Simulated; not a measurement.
The reference is InN in the wurtzite structure (space group P6_3mc, No. 186; a = 3.581 Å, c = 5.788 Å).

It is then changed as follows: cell and atoms relaxed at a pressure of 30 GPa.

Levels (PAW, earlier PAW set): PBE (420 eV, without spin-orbit coupling); HSE06 (420 eV, no SOC).

The geometry is relaxed with PBE.

| Property | Value |
|---|---|
| PBE lowest conduction level above the VBM at special points | Γ 0.19 eV; A 2.76 eV; L 3.75 eV |

With HSE06 at the same geometry, the lowest conduction level above the VBM at special points becomes Γ 1.20 eV; A 3.93 eV; L 4.89 eV (PBE: Γ 0.19 eV; A 2.76 eV; L 3.75 eV).

Single points use the geometry relaxed with PBE. The levels and masses belong to the bands next to the band gap. Load acts through the strain it causes; cell and atoms are relaxed under it. Whether these cells are dynamically stable was not tested. Tetrahedral semiconductors of this kind turn to denser phases somewhere between about 1 and 50 GPa; those were not computed, so compressed cells here can lie past the real transition. All final runs are without spin polarisation.
